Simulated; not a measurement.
A run: Fe with a change (x(Cr) = 0.25, 4 atoms, Immm); PBE (PAW, spin-orbit coupling left out).

Input:

Input:
```yaml
crystal:
  lattice:
    - [-1.4489128269, 1.9846331983, 3.9894569646]
    - [1.4489128269, -1.9846331983, 3.9894569646]
    - [1.4489128269, 1.9846331983, -3.9894569646]
  atoms:
    - { symbol: Cr, position: [0, 0, 0], spin: -1.1 }
    - { symbol: Fe, position: [0.5, 0.5, 0], spin: 2.4 }
    - { symbol: Fe, position: [0.7505968887, 0.2505968887, 0.5], spin: 2.4 }
    - { symbol: Fe, position: [0.2494031113, 0.7494031113, 0.5], spin: 2.4 }
basis: { ecutwfc: 420, ecutrho_ratio: 4, xc_grid: 2, fft_grid_basis: typed }
kpoints: { mp_grid: { grid: [14, 14, 14] } }
hamiltonian:
  xc: pbe
  dispersion: none
  pseudopotentials: { kind: paw }
magnetization: { spin_polarized: true }
scf: { occupations: { method: fermi_dirac, width: 0.05 } }
output: { forces: true, stress: true }
checkpoint: { write: state.ck, write_every: 1000 }
```

Output (explanatory and most iteration lines left out):

```
Pseudopotential: Cr, paw, valence charge 14
Pseudopotential: Fe, paw, valence charge 16
Crystal: 4 atoms, lattice volume = 45.888 Å³
Basis set: ecut = 420 eV, 891 PW (Γ), exchange–correlation on 64×64×64 points (8 copies of the dense FFT grid, shifted against one another)
Bands: 43, of which v1, the nominal top of the filled ones, is band 31 counted from 1 (30 counted from 0)
Symmetry: 8 space group operations
Space group: Immm (ITA 71), of the structure as read, at distance tolerance 3.6e-5 Å
k-points: 428 of 2744
Functional: x = pbe(κ = 0.804, μ = 0.2195149727645171), c = pbe(β = 0.06672455060314922)
SCF iter   1: F=—  HF=-16821.093413 eV  |F-HF|=—  |Δ(HF+E_count)|=         —  Δρ=1.09e-1 (↑7.52e-2 ↓1.09e-1)  dr2=1.36e1  dr2_m=3.45e-1  M=5.604 μB ∫|m|=6.865 μB  β_m=0.30  ethr=3.10e-3  ⟨swp⟩=5.0  Hψ=114082  notcnv=0  defer=31
spin=Collinear: Kerker preconditioning applied to the charge; magnetization (m = ρ↑ − ρ↓) channel mixes plain (no charge-response kernel on spin).
SCF iter   2: F=—  HF=-16818.409669 eV  |F-HF|=—  |Δ(HF+E_count)|=    2.68e0  Δρ=5.76e-2 (↑3.76e-2 ↓5.76e-2)  dr2=4.73e0  dr2_m=1.17e-1  M=5.670 μB ∫|m|=7.334 μB  β_m=0.44  ethr=3.10e-3  ⟨swp⟩=2.9  Hψ=69863  notcnv=0  defer=2252
SCF 1 converged in 14 iterations: F = -16819.020922 eV  dr2 = 4.41e-8
SCF converged after 14 iterations
Magnetization: 5.4125 μB (33.7063 up, 28.2937 down)
Absolute magnetization: 7.9300 μB (∫|ρ↑−ρ↓|, with the PAW one-centre terms)
Free energy (F): -16819.020922 eV
Internal energy: -16818.990792 eV  (E = F + TS)
E sigma→0 (E₀):  -16819.005857 eV
Entropy (-TS):   -0.030131 eV (-7.533 meV/atom)
Fermi energy:    18.960378 eV
--- Forces (eV/Å), atoms counted from 1 ---
  atom   1  Cr     0.00000000     0.00000000    -0.00000000
  atom   2  Fe     0.00000000     0.00000000    -0.00000000
  atom   3  Fe     0.00000000     0.00000000     0.00025563
  atom   4  Fe     0.00000000     0.00000000    -0.00025563
--- Stress (GPa, compression-positive) ---
       -0.002377       0.000000       0.000000
        0.000000      -0.002025       0.000000
        0.000000       0.000000      -0.003010
  P = ⅓ Tr σ = -0.0025 GPa (-0.025 kbar)
```

The magnetic state is the one reached from the starting moments; the real material's order can differ, and small cells can't hold many antiferromagnetic ones. The k-mesh was thinned below the usual density for a cell of low symmetry. These are small ordered cells, not random alloys; other orderings at the same x differ. Stability against distortions was not tested. The relaxation that led to this cell began with all moments parallel, and the Cr moment turned over to oppose those of Fe; the run shown starts from that order and keeps it. The cell was made from Fe by this change: x(Cr) = 0.25, 4 atoms, Immm.
